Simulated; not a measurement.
## BaCd₂P₂ (P-3m1, No. 164, 5 atoms in the cell; start mp-8279): smallest direct gap on the k points sampled by level of theory

No measured value is used here.

| level (code) | value (eV) |
|---|---|
| LDA | [?] |
| PBEsol+SOC | 0.80 |
| r²SCAN+SOC | 1.34 |
| HSE06+SOC | [?] |
| PBE0 | 2.26 |
| r²SCAN0 | 2.54 |

Task: Some entries are withheld; supply them.

Result: 
- LDA, value (eV): 0.74
- HSE06+SOC, value (eV): 1.62

At these levels the smallest gap is indirect and lower: LDA 0.66, PBEsol+SOC 0.74, r²SCAN+SOC 1.19, HSE06+SOC 1.58, PBE0 2.24, r²SCAN0 2.45 eV. Computed values are for a static lattice. Spin–orbit coupling is included only where a level's name says +SOC; with heavier elements it mostly lowers gaps and can invert bands.  Values are at the PBEsol cell. Cutoffs and k meshes differ between the levels. The program's density-functional and Hartree–Fock values are scalar-relativistic unless marked +SOC, with PAW data made under PBE.

A start named mp-… is a Materials Project structure, which need not be a measured phase.
